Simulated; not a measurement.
Step 2 of the relaxation of S on the F site in rock-salt LiF, charge −1: positions (Å) and forces (eV/Å). These are PBE, PAW (plane waves to 420 eV) values and carry that method's errors. 2×2×2 shifted k-points, no spin polarisation. The relaxation began from host sites, with small random moves.

```
64
Lattice="8.1365 0.0000 0.0000 0.0000 8.1365 0.0000 0.0000 0.0000 8.1365" Properties=species:S:1:pos:R:3:forces:R:3 pbc="T T T"
Li     0.0611    -0.0277    -0.0197   -0.1321    0.0560   -1.0317
Li     0.0406     2.0598     2.0837   -0.1167    1.0859   -0.0441
Li     2.0310     0.0291     2.0289    1.5965   -0.0101    0.0597
Li     2.0155     1.9779     0.0003   -0.0769    0.1083    0.1216
S      0.0354     0.0130     2.0318   -1.1245   -0.1115    0.5748
F     -0.0267     2.0595    -0.0766    0.1688    0.4500   -0.3109
F      2.0575     0.0288    -0.0354    0.5530   -0.1146   -0.4846
F      2.0552     2.0931     2.0439    0.5043    0.3901    0.0092
Li     0.0247    -0.0395     4.1378   -0.0187    0.0500    0.5440
Li    -0.0115     2.0363     6.1069    0.0044    0.0693    0.0162
Li     2.0341    -0.0089     6.0958    0.0931   -0.0112    0.0230
Li     2.0017     2.0326     4.0923    0.0049   -0.0752   -0.1626
F      0.0011    -0.0038     6.1041   -0.0109   -0.0084   -0.0391
F     -0.0055     2.1237     4.1283    0.0379    0.1898    0.3507
F      2.0670    -0.0124     4.1387    0.4015    0.0375    0.3437
F      2.0426     2.0386     6.0934    0.0044    0.0477    0.0316
Li    -0.0022     4.0578    -0.0037   -0.0080    0.0026   -0.0403
Li    -0.0705     6.0903     2.0181    0.1008   -0.9835   -0.0098
Li     2.0305     4.0825     2.0303    0.0531   -0.0592   -0.0049
Li     2.0069     6.1259     0.0582   -0.0475    0.0200   -0.0368
F     -0.0035     4.0794     2.0385   -0.0437    0.0111   -0.0431
F      0.0073     6.0906    -0.0385   -0.0658   -0.5175   -0.4199
F      2.0347     4.0648     0.0040    0.0139    0.0011   -0.0826
F      2.0947     6.0521     2.0150    0.3355   -0.3430    0.0787
Li    -0.0065     4.0691     4.0650   -0.0166    0.0037    0.0669
Li     0.0022     6.1028     6.0914    0.0004   -0.0959    0.1135
Li     2.0256     4.0695     6.1064   -0.0224    0.0339    0.0249
Li     1.9921     6.1012     4.0390    0.0267    0.0988   -0.0596
F     -0.0009     4.0717     6.1138    0.0071    0.0327   -0.0046
F      0.0037     6.0371     4.1203   -0.0803   -0.2490    0.3428
F      2.0386     4.0886     4.0729    0.0299   -0.0515    0.0654
F      2.0378     6.1019     6.1150    0.0141   -0.0451   -0.0054
Li     4.0679     0.0044     0.0013    0.0004    0.0316   -0.0586
Li     4.0915     2.0306     2.0342   -0.0389    0.0752    0.0040
Li     6.0448    -0.0568     2.0114   -0.4456    0.2166    0.0032
Li     6.1495     1.9873    -0.0020    0.0004   -0.0092    0.1827
F      4.0668     0.0000     2.0395   -0.0862   -0.0231   -0.0026
F      4.0621     2.0444    -0.0041   -0.0559    0.0092   -0.0497
F      6.0420     0.0148    -0.0192   -0.3732   -0.1536   -0.4772
F      6.0498     2.0656     2.0179   -0.3331    0.4438    0.0970
Li     4.0637    -0.0022     4.0696   -0.0340    0.0166    0.0643
Li     4.0652     2.0386     6.1031    0.0236   -0.0434    0.0122
Li     6.1014    -0.0050     6.1065   -0.0781    0.0097    0.0654
Li     6.1314     1.9692     4.0800    0.0210    0.0822   -0.1905
F      4.0672    -0.0023     6.1119   -0.0123    0.0069   -0.0040
F      4.0642     2.0377     4.0756   -0.0241    0.0217    0.0540
F      6.0586     0.0262     4.1236   -0.3382   -0.1836    0.3721
F      6.0926     2.0344     6.1167   -0.0364    0.0244   -0.0807
Li     4.0570     4.0689     0.0072    0.0286   -0.0448    0.0295
Li     4.0440     6.1011     2.0417    0.0212   -0.0519    0.0083
Li     6.1009     4.0623     2.0336   -0.0621   -0.1017   -0.0025
Li     6.0941     6.1302     0.0359    0.1108    0.0370   -0.0676
F      4.0710     4.0743     2.0428    0.0309    0.0245   -0.0285
F      4.0679     6.0979    -0.0080   -0.0054   -0.0082    0.0040
F      6.0989     4.0708    -0.0058   -0.0337    0.0826   -0.0121
F      6.0684     6.0965     2.0219   -0.4639   -0.5497    0.0846
Li     4.0667     4.0694     4.0608    0.0231   -0.0154   -0.0240
Li     4.0606     6.1014     6.1061   -0.0072    0.0391   -0.0184
Li     6.1046     4.0647     6.0977    0.0234    0.0097    0.0248
Li     6.1325     6.1352     4.0598   -0.0212    0.0076   -0.0264
F      4.0682     4.0702     6.0973   -0.0185    0.0056    0.0260
F      4.0633     6.1018     4.0724    0.0598   -0.0172    0.0181
F      6.0948     4.0621     4.0789   -0.0359    0.0876   -0.0045
F      6.0985     6.1101     6.0971   -0.0254   -0.0426    0.0104
```

The cell's energy here lies 0.78 eV above the relaxed end, reached after 5 steps.
